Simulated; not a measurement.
Unnamed-code run on GaN (F-43m, 2 atoms in the cell): self-consistent single point.

Method of the run: PBE, harder PAW files (source: dft) (plane waves; the unnamed code).

```
CELL_PARAMETERS angstrom
      0.00000     2.27491     2.27491
      2.27491     0.00000     2.27491
      2.27491     2.27491     0.00000
ATOMIC_POSITIONS crystal
  Ga 0.00000 0.00000 0.00000
  N  0.75000 0.75000 0.75000
```

Reference input (self-consistent single point, DFT, PBE, plane waves, harder PAW files (source: dft)): basis.ecutwfc = 75 Ry; kpoints.mp_grid.grid = 8 8 8; hamiltonian.xc = pbe; hamiltonian.pseudopotentials = {kind: paw, source: dft}; scf.occupations.method = fixed. This run's input differs from it in these lines:

Unnamed-code input:
```diff
@@ -12,3 +12,3 @@
 kpoints:
-  mp_grid: { grid: [8, 8, 8] }
+  mp_grid: { grid: [5, 5, 5], shift: [0.5, 0.5, 0.5] }
 hamiltonian:
```

Output, abridged:

```
SCF iter   1: F=—  HF=-8799.392465 eV  |F-HF|=—  |Δ(HF+E_count)|=         —  Δρ=9.62e-2  dr2=2.07e0  ethr=3.10e-3  ⟨swp⟩=5.0  Hψ=1458  notcnv=0  defer=36
all-band conjugate gradients solve this SCF's bands
preconditioner: auto → none
SCF iter   2: F=—  HF=-8798.977470 eV  |F-HF|=—  |Δ(HF+E_count)|=   4.15e-1  Δρ=5.29e-2  dr2=3.74e-1  ethr=3.10e-3  ⟨swp⟩=3.0  Hψ=749  notcnv=0  defer=38
SCF iter   3: F=—  HF=-8798.890179 eV  |F-HF|=—  |Δ(HF+E_count)|=   8.73e-2  Δρ=1.83e-2  dr2=3.50e-2  ethr=1.44e-3  ⟨swp⟩=3.2  Hψ=455  notcnv=0  defer=38
SCF iter   4: F=—  HF=-8798.895646 eV  |F-HF|=—  |Δ(HF+E_count)|=   5.47e-3  Δρ=1.12e-2  dr2=1.03e-2  ethr=1.35e-4  ⟨swp⟩=3.0  Hψ=599  notcnv=0  defer=38
SCF iter   5: F=—  HF=-8798.892931 eV  |F-HF|=—  |Δ(HF+E_count)|=   2.72e-3  Δρ=1.05e-3  dr2=5.66e-5  ethr=3.95e-5  ⟨swp⟩=3.3  Hψ=574  notcnv=0  defer=38
SCF iter   6: F=—  HF=-8798.892960 eV  |F-HF|=—  |Δ(HF+E_count)|=   2.97e-5  Δρ=2.01e-4  dr2=5.45e-6  ethr=2.18e-7  ⟨swp⟩=2.0  Hψ=556  notcnv=0  defer=38
SCF iter   7: F=-8798.892960 eV  HF=-8798.892960 eV  |F-HF|=1.28e-8  |Δ(HF+E_count)|=   3.60e-7  Δρ=2.11e-5  dr2=3.86e-8  ethr=3.85e-10  ⟨swp⟩=7.8  Hψ=2204  notcnv=0
SCF 1 converged in 7 iterations: F = -8798.892960 eV  dr2 = 3.86e-8
Free energy (F): -8798.892960 eV
Internal energy: -8798.892960 eV  (E = F + TS)
E sigma→0 (E₀):  -8798.892960 eV
Fermi energy:    10.483294 eV
--- Forces (eV/Å), atoms counted from 1 ---
  atom   1  Ga     0.00022717     0.00022717     0.00022717
  atom   2  N     -0.00022879    -0.00022879    -0.00022879
--- Stress (GPa, compression-positive) ---
       -0.222461      -0.099427      -0.099427
       -0.099427      -0.222461      -0.099427
       -0.099427      -0.099427      -0.222461
  P = ⅓ Tr σ = -0.2225 GPa (-2.225 kbar)
  The stress holds the Pulay correction. Without it, at fixed plane waves, as pw.x and ABINIT print it: P = -0.2282 GPa
```

The run converged in 7 iterations. Against the reference run the free energy is nearly the same (within 1 meV/atom), the pressure moves little (-0.24 to -0.22 GPa) and the gap on the mesh goes from 1.551 to 2.532 eV.

The starting cell comes from a database of computed structures (which also holds hypothetical and non-ambient phases and stackings), without a prior relaxation at this level. Its lattice was rescaled by a random factor within 2.5 % of one. The unnamed code's pressure includes its estimate of the finite-basis (Pulay) stress. Another mesh or the band path of this cell gives a smaller gap, so this value is not converged in the mesh.

The mesh has a lower symmetry than the crystal, so small forces and shears that the space group forbids can appear.

The shifted mesh leaves out Γ, where both band edges of this crystal lie, so its gap comes out too large. The reference mesh holds Γ.
